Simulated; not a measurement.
**Pressure series in AgCl**

Consider AgCl in the rock salt structure (space group Fm-3m, No. 225).

```
AgCl
1.0
    0.00000     2.72374     2.72374
    2.72374     0.00000     2.72374
    2.72374     2.72374     0.00000
Ag Cl
1 1
Direct
  0.00000   0.00000   0.00000
  0.50000   0.50000   0.50000
```

Cell and atoms are relaxed at each pressure.

Method: plane-wave PAW DFT at the PBEsol level (unnamed code 420 eV), scalar-relativistic without spin-orbit coupling.

Notes on the quantities. enthalpy: H = E + PV relative to the base's energy.

```json
[
 {"case": "base", "enthalpy": "–", "smallest direct gap": "3.03 eV", "lattice parameter a": "5.447 Å"},
 {"case": "pressure −2 GPa", "enthalpy": "-0.26 eV/atom", "smallest direct gap": "2.89 eV", "lattice parameter a": "5.519 Å"},
 {"case": "pressure −1 GPa", "enthalpy": "-0.13 eV/atom", "smallest direct gap": "2.96 eV", "lattice parameter a": "5.482 Å"},
 {"case": "pressure 0.9 GPa", "enthalpy": "+0.11 eV/atom", "smallest direct gap": "3.09 eV", "lattice parameter a": "5.420 Å"},
 {"case": "pressure 2.1 GPa", "enthalpy": "+0.26 eV/atom", "smallest direct gap": "3.16 eV", "lattice parameter a": "5.386 Å"},
 {"case": "pressure 4.5 GPa", "enthalpy": "+0.55 eV/atom", "smallest direct gap": "3.30 eV", "lattice parameter a": "5.328 Å"},
 {"case": "pressure 9 GPa", "enthalpy": "+1.07 eV/atom", "smallest direct gap": "3.49 eV", "lattice parameter a": "5.239 Å"},
 {"case": "pressure 15 GPa", "enthalpy": "+1.72 eV/atom", "smallest direct gap": "3.29 eV", "lattice parameter a": "5.148 Å"},
 {"case": "pressure 22.5 GPa", "enthalpy": "+2.50 eV/atom", "smallest direct gap": "3.08 eV", "lattice parameter a": "5.059 Å"},
 {"case": "pressure 30 GPa", "enthalpy": "+3.24 eV/atom", "smallest direct gap": "2.89 eV", "lattice parameter a": "4.988 Å"}
]
```

Load acts through the strain it causes; cell and atoms are relaxed under it. No phonon test of stability was made. No other phases were tried under pressure.
